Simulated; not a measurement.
Take PbI2 in the CdI2 type structure (space group P-3m1, No. 164; a = 4.439 Å, c = 6.741 Å; layered) as the base.

Perturbation: the cell is scaled by 0.9433 in all directions; the atoms relax in the strained cell.

Levels (PAW): PBEsol-D3(BJ) (420 eV, no spin-orbit coupling); HSE06+SOC (420 eV, with spin-orbit coupling).

The geometry is relaxed with PBEsol-D3(BJ).

```
Item                     Result
----------------------  -------
PBEsol-D3(BJ) band gap  1.51 eV
```

With HSE06+SOC at the same geometry, the band gap shrinks by 0.27 eV to 1.24 eV.

Single points use the geometry relaxed with PBEsol-D3(BJ). The hybrid gap comes from the SCF mesh plus the semilocal run's edge points and a few special points and is an upper bound. The spin-orbit shifts are approximate. Spin-orbit coupling, missing from the scalar runs, can matter with I and Pb. Stability against distortions was not tested.
